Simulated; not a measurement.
We look at the energy of one form of TaRu over another. The value is E(A) − E(B), in meV per atom.

A: TaRu (P4/mmm), 2 atoms in the cell; this is a cell from a database of computed structures that this text hasn't matched to a measured one; spin state with PBE: run without spin, k-point mesh 16×16×14 on the run's own vectors.
```xyz
2
Lattice="3.0574 0.0000 0.0000 0.0000 3.0574 0.0000 0.0000 0.0000 3.4230" Properties=species:S:1:pos:R:3 pbc="T T T"
Ta     1.5287     1.5287     1.7115
Ru     0.0000     0.0000     0.0000
```

B: TaRu (CsCl type, Pm-3m), 2 atoms in the cell; this is a cell from a database of computed structures that this text hasn't matched to a measured one; spin state with PBE: run without spin, k-point mesh 16×16×16 on the run's own vectors.
```
CELL_PARAMETERS angstrom
      3.17484     0.00000     0.00000
      0.00000     3.17484     0.00000
      0.00000     0.00000     3.17484
ATOMIC_POSITIONS crystal
  Ta 0.50000 0.50000 0.50000
  Ru 0.00000 0.00000 0.00000
```

Computed with an electronic-structure code (plane waves, PAW), the program's default PAW set, cutoff 420 eV. The structures are at rest with PBE. Neutral cells; Fermi-Dirac smearing of at most 0.10 eV in the solids, energies taken to zero width. A dispersion term (D3(BJ), or D4 for r2SCAN) was computed beside these levels and is taken off wherever the name lacks it. Nuclei at rest; no vibrational terms. The runs are scalar-relativistic, without spin-orbit coupling. No phonons were computed, so the higher form may be unstable once its symmetry is let go.

**Question.** What is the computed value (PBE)?

**Answer.** -34 meV/atom for A less B, so TaRu (P4/mmm) (A) lies lower.

The program is a code for electronic structure.
